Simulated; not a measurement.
**Pressure series in Au**

The reference is Au in the fcc (Cu type) structure (space group Fm-3m, No. 225).

```cif
data_Au
_chemical_formula_sum 'Au1'
_space_group_name_H-M_alt 'P 1'
_space_group_IT_number 1
_cell_length_a 2.88743
_cell_length_b 2.88743
_cell_length_c 2.88743
_cell_angle_alpha 60.000
_cell_angle_beta 60.000
_cell_angle_gamma 60.000
loop_
_space_group_symop_operation_xyz
  'x, y, z'
loop_
_atom_site_label
_atom_site_type_symbol
_atom_site_fract_x
_atom_site_fract_y
_atom_site_fract_z
_atom_site_occupancy
Au1 Au 0.00000 0.00000 0.00000 1
```

Cell and atoms are relaxed at each pressure.

Level of theory: PBEsol, PAW, cutoff 420 eV, no spin-orbit coupling.

Notes on the quantities. enthalpy: H = E + PV relative to the base's energy.

```tsv
variant	enthalpy	volume per atom
base	–	17.02 Å³
pressure −2 GPa	-0.21 eV/atom	17.23 Å³
pressure −1 GPa	-0.11 eV/atom	17.12 Å³
pressure 0.3 GPa	+0.03 eV/atom	16.99 Å³
pressure 0.7 GPa	+0.07 eV/atom	16.96 Å³
pressure 1.5 GPa	+0.16 eV/atom	16.88 Å³
pressure 3 GPa	+0.32 eV/atom	16.75 Å³
pressure 5 GPa	+0.52 eV/atom	16.58 Å³
pressure 7.5 GPa	+0.78 eV/atom	16.38 Å³
pressure 10 GPa	+1.04 eV/atom	16.20 Å³
```

Load acts through the strain it causes; cell and atoms are relaxed under it. No phonon test of stability was made. No other phases were tried under pressure.
